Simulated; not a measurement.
## PtS2: pressure series

Base system: PtS2 in the CdI2 type structure (space group P-3m1, No. 164; layered, stacked along the Cartesian z axis).

```
CELL_PARAMETERS angstrom
      3.58364     0.00000     0.00000
     -1.79182     3.10352     0.00000
      0.00000     0.00000     4.65679
ATOMIC_POSITIONS crystal
  Pt 0.00000 0.00000 0.00000
  S  0.66667 0.33333 0.25897
  S  0.33333 0.66667 0.74103
```

Cell and atoms are relaxed at each pressure.

Level of theory: PBE-D3(BJ), no spin-orbit coupling.

| pressure (GPa) | volume per atom (Å³/atom) |
|---|---|
| -1 | 17.820 |
| 0 | 17.264 |
| 0.3 | 17.137 |
| 0.7 | 16.985 |
| 1.5 | 16.729 |
| 3 | 16.355 |
| 5 | 15.970 |
| 7.5 | ? |
| 10 | 15.267 |

Task: Fit the third-order Birch–Murnaghan form P(V) = (3B₀/2)[(V₀/V)^(7/3) − (V₀/V)^(5/3)]·[1 + (3/4)(B₀′ − 4)((V₀/V)^(2/3) − 1)] (squares taken in P) to the rows shown and predict the withheld row.

Result: Least squares on the printed values gives V₀ = 17.261 Å³/atom, B₀ = 39.6 GPa, B₀′ = 13.5; this predicts 15.580 Å³/atom, and the run gives 15.588 Å³/atom, 0.008 higher.

Load acts through the strain it causes; cell and atoms are relaxed under it. No phonon test of stability was made. Competing high-pressure phases were not computed. All final runs are without spin polarisation.
